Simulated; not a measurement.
Here is the system:

```xyz
2
Lattice="4.5501 0.0000 0.0000 2.2751 3.9405 0.0000 2.2751 -1.3135 3.7726" Properties=species:S:1:pos:R:3 pbc="T T T"
Cd     0.0000     0.0000     0.0116
Te     4.5501     0.0000     2.8178
```

No spin polarisation.

Computed with PBEsol (PAW; 420 eV plane waves; no SOC). Settings: 9×9×9 k-points, 0.05 eV Fermi–Dirac smearing.

Problem. Estimate the pressure (mean of the normal stresses, compression positive).

Solution. 0.41 GPa.

Problem. Predict the band gap.

Solution. 0.65 eV.

With Te present, leaving out spin-orbit coupling can change the band edges. The cells carry an imposed strain or load. No phonon test of stability was made. The cell was made from CdTe in the zinc blende structure (space group F-43m, No. 216) by this change: biaxial strain −0.83 %, plane normal [111], relaxed out of plane.
